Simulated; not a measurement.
Structure of amorphous Ge$_{8}$Sb$_{16}$Te$_{32}$ (periodic cell):

```
GeSb2Te4
1.0
   12.12620     0.00000     0.00000
    0.00000    12.12620     0.00000
    0.00000     0.00000    12.12620
Ge Sb Te
8 16 32
Cartesian
  6.52857   6.27865   8.01618
  9.92772   7.02241   7.57250
  2.57136   3.72038   6.26128
 10.94857   6.54254   0.71172
  1.44814   4.88569   9.99990
  6.00562   6.88338  12.07535
 10.00134   0.09893  11.00246
 10.78618   7.87997   4.76046
  5.73340   2.29624   8.02882
  6.47445   1.89058   1.44713
  2.35271  11.96657   6.96130
  3.84857   8.80080   3.15912
  4.73666  11.99907  10.08028
 11.37182  10.78228   2.15240
  1.38043   7.44126   6.50356
  8.11798   4.15803  10.51875
  5.68412  10.26838   6.89020
  3.73324   4.63691   2.61970
  2.86413  11.88003   1.76968
  7.32389  10.73299   2.11004
 10.94060   1.59235   5.05497
  9.52709  11.11614   8.35196
  0.27818   2.11621   1.06178
 11.68842   4.49907   4.90957
 11.67013   8.80387   8.66698
  5.00589   2.85147   5.30504
 11.61693   4.86808   7.98437
  8.20106   3.86034   7.64629
  1.43712   9.94540   5.04426
  0.93578  11.56885  11.64667
  6.69227   9.89121   9.57055
  0.71591   7.46916  11.02926
  5.07033  11.41561   4.01975
  3.98133   6.49504   4.92661
  2.59654   2.36473   8.68083
  7.67188   0.35728   6.56147
  6.75549   4.75834   1.77309
  3.77173   2.16667   0.38754
  0.32155   8.09288   2.49348
  0.63624   4.76643   2.13617
  3.74855   7.86336   8.14054
  5.23413   4.38667  10.21087
  7.45655   8.20234   6.05606
  9.56865   9.75767   0.14333
  9.82202   1.55097   2.12891
  6.68502   7.96800   2.52897
  8.49487   7.02614   9.95160
  1.66204   1.67195   4.48644
  9.30445   5.71944   3.99469
  7.41875   1.15467  10.97162
  2.46496  10.21128   9.41913
  9.41989  10.31094   4.32635
 11.82829   0.80409   7.84759
  4.72575  10.27617   0.27313
 11.41234   3.38010  10.86977
  3.32660   6.72540   0.69507
```

These are PBE-D3(BJ), scalar-relativistic without spin-orbit coupling, PAW (unnamed code default set, large-core Te) (plane waves to 420 eV) values and carry that method's errors. Neutral PBE cell, which sets geometry, pressure and energy: sampling: a 2×2×2 Γ-centred mesh; Fermi-Dirac width 0.05 eV; no spin polarisation.

It comes from a melt-quench run on a machine-learned potential (CHGNet), relaxed afterwards by DFT. The hot cell was widened where its pressure passed 15 GPa, then brought back towards the set density. It is the lowest in DFT energy of 4 quenches. It is a model cell: composition and starting density were chosen by hand, and all elements were melted together. The geometry includes D3(BJ) dispersion. A short ab initio anneal came between quench and relaxation. The simulated quench is rapid and tends to freeze in more defects than a deposited or slowly cooled glass has. One small periodic cell is one sample of the glass; other quenches scatter about these values. The volume was free in the relaxation, at fixed shape.

### Question
Give the pressure and the spacing of the highest filled and lowest empty levels.

### Answer

* **Pressure on a 2×2×2 Γ-centred mesh**: 0.08 GPa
* **Largest force and stress component on that mesh (the relaxation ran on one k-point at (1/4, 1/4, 1/4))**: 0.18 eV/Å and 0.5 GPa
* **Gap on a 2×2×2 Γ-centred mesh (PBE)**: within the smearing (under twice its width)

### Question
At PBE and the zone centre, how localised are the states just below and above the Fermi level (participation number: the atoms over which a state spreads)?

### Answer
The highest filled state is spread over 35.9 atoms' worth, largest on Te43, with weights by element (charge in smoothed Voronoi cells) Te 0.65, Sb 0.25, Ge 0.10. The lowest empty state is spread over 38.5 atoms' worth, largest on Sb13, with weights by element (charge in smoothed Voronoi cells) Te 0.60, Sb 0.30, Ge 0.09.

On the 2×2×2 mesh the levels at the Fermi energy are partly filled, though at the zone centre alone the two states lie 0.32 eV apart. A closed spacing in one fast-quenched cell at PBE doesn't show the material to be a metal.

Neighbours within Ge-Ge 2.85 Å, Ge-Sb 3.11 Å, Ge-Te 3.04 Å, Sb-Sb 3.34 Å, Sb-Te 3.40 Å, Te-Te 3.31 Å count as bonded.
